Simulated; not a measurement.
Starting structure for a constructed model of the (111) surface of fcc Ir, a pseudomorphic layer of Ta in the other hollow (bottom of the slab: a bare face, its two planes held).

```yaml
crystal:
  lattice:
    - [2.73720, 0.00000, 0.00000]
    - [-1.36860, 2.37048, 0.00000]
    - [0.00000, 0.00000, 30.00000]
  atoms:
    - { symbol: Ir, position: [0.33333, 0.66667, 0.26681] }
    - { symbol: Ir, position: [0.66667, 0.33333, 0.34130] }
    - { symbol: Ir, position: [0.00000, 0.00000, 0.41580] }
    - { symbol: Ir, position: [0.33333, 0.66667, 0.49030] }
    - { symbol: Ir, position: [0.66667, 0.33333, 0.56480] }
    - { symbol: Ir, position: [0.00000, 0.00000, 0.63929] }
    - { symbol: Ta, position: [0.66667, 0.33333, 0.73319] }
```

All values below come from PBE (plane waves to 420 eV, PAW).

Slab: 7 atoms, 14.0 Å thick at the start with caps and adatoms (thin: gaps and levels are the slab's own); k 16x16x1, smearing 0.1 eV, dipole-corrected; 2 atoms held, the rest relaxed; symmetry of the start imposed; no spin, no spin-orbit, no U. Held atoms (counted from 1): 1, 2.

**Question.** Which atoms move most when this structure relaxes, how far, and what energy is gained?

**Answer.** the energy falls by 0.68 eV. In PBE it is, or lies within 0.01 eV a 1x1 cell of, the lowest of the 2 structures of its composition computed so far; subsurface sites and larger cells were not tried. Moves over a fifth of the largest (Å, atoms counted from 1):

```csv
atom,Δx,Δy,Δz
Ta7,0.00,0.00,-0.51
```

Path of the relaxation:

```
step  E − E_final (eV)  largest force component (eV/Å)
----  ----------------  ------------------------------
1                0.676                           1.692
2                0.195                           1.369
3                0.037                           0.706
4                0.002                           0.172
5                0.000                           0.014
6                0.000                           0.014
```
